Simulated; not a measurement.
We look at the energy change on adding H to slab B from H2 (gas). Reaction: cell B + 1/2 H2 (gas) → cell A. The sign is products less reactants.

Cell A: a sheet of composition Co3H laid out as a (0001) plane of Co (hcp, P6₃/mmc), 4 atoms, hexagonal cell of 2.49 Å (5.4 Å²), symmetry P3m1, 4.9 Å thick under 16 Å of vacuum, in-plane vectors held at the crystal's; planes from bottom to top: Co × 3 | H, its two faces unlike (dipole correction applied); added, foreign or displaced atoms, above the top plane: H bound to 3 Co at 1.70 Å; a model cell; against B it holds H more, on a cell with one atom a plane; spin state with PBE: parallel moments, net moment 4.6 μB a cell, k-point mesh 21×21×1.
```xyz
4
Lattice="2.4933 0.0000 0.0000 -1.2467 2.1593 0.0000 0.0000 0.0000 20.9694" Properties=species:S:1:pos:R:3 pbc="T T T"
Co     0.0000     0.0000     8.0507
Co     0.0000     1.4395    10.0079
Co     0.0000     0.0000    12.0286
H      1.2467     0.7198    12.9256
```

Cell B: a sheet of composition Co3 laid out as a (0001) plane of Co (hcp, P6₃/mmc), 3 atoms, hexagonal cell of 2.49 Å (5.4 Å²), symmetry P-6m2, 4.0 Å thick under 16 Å of vacuum, in-plane vectors held at the crystal's; planes from bottom to top: Co × 3; all atoms within 0.5 Å of the crystal's sites, so no reconstruction; a model cell; spin state with PBE: parallel moments, net moment 5.1 μB a cell, k-point mesh 21×21×1.
```xyz
3
Lattice="2.4933 0.0000 0.0000 -1.2467 2.1593 0.0000 0.0000 0.0000 20.0289" Properties=species:S:1:pos:R:3 pbc="T T T"
Co     0.0000     0.0000     8.0329
Co     0.0000     1.4395    10.0145
Co     0.0000     0.0000    11.9960
```

Reference: an isolated H2 molecule (singlet) in a box of 11 × 11 × 13 Å.

Plane-wave PAW calculations with the program, its default PAW set, cutoff 420 eV. The structures are at rest with PBE, within the held lattices. Neutral cells; Fermi-Dirac smearing of at most 0.10 eV in the solids, energies taken to zero width. A dispersion term (D3(BJ), or D4 for r2SCAN) was computed beside these levels and is taken off wherever the name lacks it. No zero-point or thermal terms. Spin states are those reached from the starting moments, not proven ground states. Values are for these cell sizes. Cell A has symmetry P3m1 and got no random move, so less symmetric positions, which may lie lower, weren't tried. Cell B has symmetry P-6m2 and got no random move, so less symmetric positions, which may lie lower, weren't tried.

### Question
Predict the value from PBE.

### Answer
-0.51 eV, for cell B + 1/2 H2 (gas) → cell A.
